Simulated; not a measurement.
**A computed series for InAs: response to strain**

Take InAs in the zinc blende structure (space group F-43m, No. 216; a = 6.087 Å) as the base. Axes: x, y, z lie along the cube axes.

Strains are applied to the cell and any free atomic positions relax; under biaxial strain the out-of-plane vector relaxes too.

Method: PBEsol, without spin-orbit coupling.

Notes on the quantities. pressure: mean of the normal stresses, compression positive.

```tsv
variant	shortest interatomic distance	pressure
base	2.636 Å	0.0 GPa
biaxial strain −3.00 %, plane normal [001], relaxed out of plane	2.613 Å	1.6 GPa
biaxial strain −2.50 %, plane normal [001], relaxed out of plane	2.617 Å	1.3 GPa
biaxial strain −2.00 %, plane normal [001], relaxed out of plane	…	…
biaxial strain −1.50 %, plane normal [001], relaxed out of plane	2.624 Å	0.8 GPa
biaxial strain −1.00 %, plane normal [001], relaxed out of plane	2.628 Å	0.5 GPa
biaxial strain −0.50 %, plane normal [001], relaxed out of plane	2.632 Å	0.2 GPa
biaxial strain +0.50 %, plane normal [001], relaxed out of plane	2.640 Å	-0.2 GPa
```

Task: What belongs in the blanks?

Result: 
- biaxial strain −2.00 %, plane normal [001], relaxed out of plane, shortest interatomic distance: 2.621 Å
- biaxial strain −2.00 %, plane normal [001], relaxed out of plane, pressure: 1.0 GPa

PBEsol wrongly closes the gap of unstrained InAs, which is a semiconductor in reality; the k-mesh (9 × 9 × 9) was chosen for a gapped crystal. No phonon test of stability was made. The final runs are not spin-polarised.
